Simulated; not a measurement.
**A computed series for Be2C: response to strain**

Start from Be2C (space group Fm-3m, No. 225; a = 4.311 Å).

Strains are applied to the cell and any free atomic positions relax.

Method: PBEsol (PAW; 420 eV plane waves; spin-orbit coupling left out).

Notes on the quantities. hole mass: degenerate bands, along [100].

```csv
change,band gap,volume per atom,electron mass,hole mass
base,1.08 eV,6.67 Å³,"0.70 mₑ along k, 0.23 mₑ across (at X)","0.26, 0.26, 0.42 mₑ (at Γ)"
isotropic strain −2.50 %,1.11 eV,6.19 Å³,"0.71 mₑ along k, 0.23 mₑ across (at X)","0.25, 0.25, 0.45 mₑ (at Γ)"
isotropic strain −2.00 %,1.10 eV,6.28 Å³,"0.71 mₑ along k, 0.23 mₑ across (at X)","0.25, 0.25, 0.44 mₑ (at Γ)"
isotropic strain −1.50 %,1.10 eV,6.38 Å³,"0.70 mₑ along k, 0.23 mₑ across (at X)","0.25, 0.25, 0.44 mₑ (at Γ)"
isotropic strain −0.50 %,1.08 eV,6.58 Å³,"0.70 mₑ along k, 0.23 mₑ across (at X)","0.25, 0.25, 0.43 mₑ (at Γ)"
isotropic strain +0.50 %,1.07 eV,6.78 Å³,"0.69 mₑ along k, 0.23 mₑ across (at X)","0.26, 0.26, 0.41 mₑ (at Γ)"
isotropic strain +1.00 %,1.07 eV,6.88 Å³,"0.81 mₑ along k, 0.23 mₑ across (at X)","0.26, 0.26, 0.41 mₑ (at Γ)"
isotropic strain +2.00 %,1.05 eV,7.08 Å³,"0.74 mₑ along k, 0.24 mₑ across (at X)","0.26, 0.26, 0.40 mₑ (at Γ)"
isotropic strain +2.50 %,1.04 eV,7.19 Å³,"0.69 mₑ along k, 0.23 mₑ across (at X)","0.27, 0.27, 0.39 mₑ (at Γ)"
isotropic strain +3.00 %,1.04 eV,7.29 Å³,"0.68 mₑ along k, 0.23 mₑ across (at X)","0.27, 0.27, 0.39 mₑ (at Γ)"
```

Masses are band curvatures over ±0.01 Å⁻¹ around the edge. Along k means along the line from Γ to the band edge. No phonon test of stability was made.
